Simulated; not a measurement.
Base system: HfS2 in the CdI2 type structure (space group P-3m1, No. 164; a = 3.6303 Å, c = 5.8790 Å; layered, stacked along the Cartesian z axis).

Perturbation: 0.101 holes added to each cell, a density of 1.5×10^21 cm⁻³, with a uniform compensating background at fixed cell and a 300 K Fermi–Dirac width.

Calculations: Kohn–Sham DFT with the r2SCAN+rVV10 functional, run with PAW and 500 eV plane waves, without spin-orbit coupling.

Base, band edges from the VBM (valence, conduction): K -1.78, 2.85; H -1.92, 3.07; M -1.47, 1.47; L -0.97, 1.33; A -0.29, 2.18; Γ -0.02, 2.23 eV.

Q: Give the band edges at the high-symmetry points of the new zone, measured from its valence-band maximum.

A: 
```
point  valence edge (eV)  conduction edge (eV)
-----  -----------------  --------------------
Γ                  -0.02                  2.28
M                  -1.45                  1.51
K                  -1.76                  2.91
A                  -0.27                  2.23
L                  -0.96                  1.37
H                  -1.91                  3.13
```

The gap is 1.37 eV, indirect, K–Γ (87 % along) → L.

Charged cell with a jellium background: band edges are those of the host's band count, energies are not comparable with the neutral cell, and many-body gap narrowing is missing. With Hf present, leaving out spin-orbit coupling can change the band edges. No phonon test of stability was made.
